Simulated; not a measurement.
## A constructed model of the (0001) surface of hcp Co, ferromagnetic, a pseudomorphic layer of Mn in the host's stacking (bottom of the slab: a bare face, its two planes held)

These are PBE (plane waves to 420 eV, PAW) values and carry that method's errors.

Set-up: 7 atoms, 12.4 Å thick at the start with caps and adatoms (thin: gaps and levels are the slab's own); mesh 17x17x1; 0.1 eV smearing; dipole correction on; 2 atoms held, the rest relaxed; held to the start's symmetry, so lower structures may exist; spin-polarised, ending with the Mn layer's small moment (about 0.8 μB an atom) pointing against the Co's though it was started parallel at 4 μB, so another magnetic state may lie lower; orders that need a larger cell were not tried, no spin-orbit, no U. In PBE it is, or lies within 0.01 eV a 1x1 cell of, the lowest of the 2 structures of its composition computed so far; subsurface sites and larger cells were not tried.

```yaml
work_function_of_the_top_face: 5.25 eV
energy_released_by_relaxation: 0.25 eV
magnetic_moment_of_the_cell: 8.42 μB
cost: very roughly 10 core-minutes
```
